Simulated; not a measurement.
(Si)2/(AlP)6 zinc blende (110) superlattice on Si

A (110) superlattice of 2 layers of Si and 6 of AlP (both in the zinc blende type), in-plane lattice that of Si; the cell holds Si4Al6P6.

The numbers are results of PBE (plane waves to 420 eV, PAW), not measurements. Scalar-relativistic, without spin–orbit coupling; PBE gaps are too small against experiment. Its k-point mesh 6×5×2, Fermi–Dirac width 0.01 eV.

| Item | Value |
|---|---|
| period | 15.64 Å |
| in-plane lattice vector | 3.869 Å |
| strain of bulk AlP held on this lattice, in plane and along the normal | -0.66 and -0.74 %, then +0.45 % |
| PBE gap of the superlattice over the mesh and listed points off it | 0.97 eV |

```
CELL_PARAMETERS angstrom
      3.86904     0.00000     0.00000
      0.00000     5.46735     0.00000
      0.00000     0.00000    15.63736
ATOMIC_POSITIONS crystal
  Si 0.00000 0.97491 0.00006
  Si 0.50000 0.22302 0.00135
  Si 0.50000 0.47491 0.12378
  Si 0.00000 0.72302 0.12250
  Al 0.00000 0.99952 0.24719
  P  0.50000 0.25629 0.24933
  Al 0.50000 0.51174 0.37373
  P  0.00000 0.76253 0.37524
  Al 0.00000 0.01028 0.50013
  P  0.50000 0.26170 0.49856
  Al 0.50000 0.51028 0.62371
  P  0.00000 0.76170 0.62529
  Al 0.00000 0.01174 0.75011
  P  0.50000 0.26253 0.74861
  Al 0.50000 0.49952 0.87666
  P  0.00000 0.75629 0.87451
```
